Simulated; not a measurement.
# Molecules adsorbed on beta-cristobalite SiO2(111) with single silanols

Model: beta-cristobalite SiO2(111) with single silanols, 2x2 cell, lowest Si atoms H-capped and held; cell 10.3 x 10.3 Å at 60°; in-plane lattice constant set by hand; about 7 Å thick over the host's atoms, 24 atoms held. These are PBE-D3(BJ) (plane waves to 420 eV, PAW) values and carry that method's errors. Energies are static, against the free molecule and the relaxed surface, one molecule a surface cell, each from one prepared geometry; negative means bound. Cells are small and meshes coarse, so shifts of a tenth of an eV are possible. Spin was allowed only where an open shell was expected (on metallic slabs mostly not); no spin-orbit coupling or Hubbard U.

| molecule | D3 part (eV) | adsorption energy (eV) |
|---|---|---|
| Si2Cl6 | -0.44 | -0.47 |
| HfCl4 | -0.49 | -0.87 |
| GeH4 | -0.22 | -0.27 |
| TaCl5 | -0.64 | -1.03 |
| NH3 | -0.17 | -0.77 |
| TiF4 | -0.35 | -0.81 |
| SiF4 | -0.25 | ? |

Fit the adsorption energy against its dispersion part for the complete rows, predict the missing entry, and say how well the dispersion term explains the differences in binding between molecules on this surface.

Means: D3 part -0.385, adsorption energy -0.703 eV; sum of products of deviations 0.1414, sum of squared deviations of the D3 part 0.1537; slope 0.92, intercept -0.35 eV, scatter 0.21 eV (root mean square). Prediction: 0.92 x (-0.25) + (-0.35) = -0.58 eV; computed: -0.38 eV, a miss of 0.20 eV. The scatter is nearly the spread of the energies (0.26 eV), so the dispersion part explains little of the differences here.

Here TaCl5 is the monomer; TiF4 is the monomer. The cristobalite slab is an idealised model of a hydroxylated silica surface, not a relaxed bulk phase.
